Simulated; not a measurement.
## ZnTe/CdSe zinc blende (001) superlattice Cd6Zn6Se5Te7 on InP, with like interfaces (CdSe held in this type, which need not be the stable form)

A (001) superlattice of 6 double layers of ZnTe and 6 of CdSe (both in the zinc blende type), in-plane lattice that of InP; the last plane of CdSe is replaced by that of ZnTe, so both interfaces are alike; the cell holds Zn6Te7Cd6Se5 (CdSe held in this type, which need not be the stable form). Offsets are the edge of CdSe less that of ZnTe.

Calculation: PBE (plane waves to 420 eV, PAW). Spin–orbit coupling is left out; with elements this heavy it can move edges by tenths of an eV. Its k-point mesh 6×6×1, Fermi–Dirac width 0.01 eV.

- period = 39.19 Å
- in-plane lattice vector = 4.215 Å
- strain of bulk ZnTe held on this lattice, in plane and along the normal = -3.55 %, then +3.65 %
- strain of bulk CdSe held on this lattice, in plane and along the normal = -3.80 %, then +5.07 %
- PBE gap of the superlattice over the mesh and listed points off it = 0.26 eV
- valence offset, CdSe less ZnTe (PBE) = -0.60 eV
- conduction offset, CdSe less ZnTe (PBE) = -1.28 eV
- alignment (PBE) = type III (broken gap)

```
CELL_PARAMETERS angstrom
      4.21475     0.00000     0.00000
      0.00000     4.21475     0.00000
      0.00000     0.00000    39.19231
ATOMIC_POSITIONS crystal
  Zn 0.00000 0.00000 0.04488
  Te 0.50000 0.00000 0.08577
  Zn 0.50000 0.50000 0.12660
  Te 0.00000 0.50000 0.16744
  Zn 0.00000 0.00000 0.20826
  Te 0.50000 0.00000 0.24908
  Zn 0.50000 0.50000 0.28990
  Te 0.00000 0.50000 0.33072
  Zn 0.00000 0.00000 0.37156
  Te 0.50000 0.00000 0.41239
  Zn 0.50000 0.50000 0.45328
  Te 0.00000 0.50000 0.49379
  Cd 0.00000 0.00000 0.54138
  Se 0.50000 0.00000 0.58288
  Cd 0.50000 0.50000 0.62451
  Se 0.00000 0.50000 0.66602
  Cd 0.00000 0.00000 0.70756
  Se 0.50000 0.00000 0.74908
  Cd 0.50000 0.50000 0.79060
  Se 0.00000 0.50000 0.83214
  Cd 0.00000 0.00000 0.87366
  Se 0.50000 0.00000 0.91528
  Cd 0.50000 0.50000 0.95679
  Te 0.00000 0.50000 0.00437
```
